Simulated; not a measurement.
Reference: Mo (Pm-3m), PBEsol, rigid bands (plane waves, PAW, scalar-relativistic); axes and stresses refer to this cell.

```
CELL_PARAMETERS angstrom
      2.57359     0.00000     0.00000
      0.00000     2.57359     0.00000
      0.00000     0.00000     2.57359
ATOMIC_POSITIONS crystal
  Mo 0.00000 0.00000 0.00000
```

* **Drude plasma energy**: 11.1 eV
* **resistivity times mean free path**: 3.5 ×10⁻¹⁶ Ω·m²
* **root-mean-square Fermi velocity**: 8.1 ×10⁵ m/s

Question: Change: functional PBE, cell relaxed with it. What happens to Drude plasma energy, resistivity times mean free path, root-mean-square Fermi velocity?

Answer: Drude plasma energy goes to 10.7 eV, a move of 3 % that is no larger than the two runs' mesh errors together; resistivity times mean free path goes to 3.6 ×10⁻¹⁶ Ω·m², a move of 4 % that is no larger than the two runs' mesh errors together; root-mean-square Fermi velocity moves little, to 7.9 ×10⁵ m/s.

Metals at this level; values at 300 K, both spins, means over directions. As a rough test of the mesh, the Fermi surface's area from every second k point differs by up to 3 %. The product of resistivity and mean free path takes one path for all states. Spin-orbit coupling is left out unless a row names it. 

Mo (Pm-3m) is not the form stable at room temperature and pressure; it is a metastable, high-pressure, high- or low-temperature or hypothetical form.
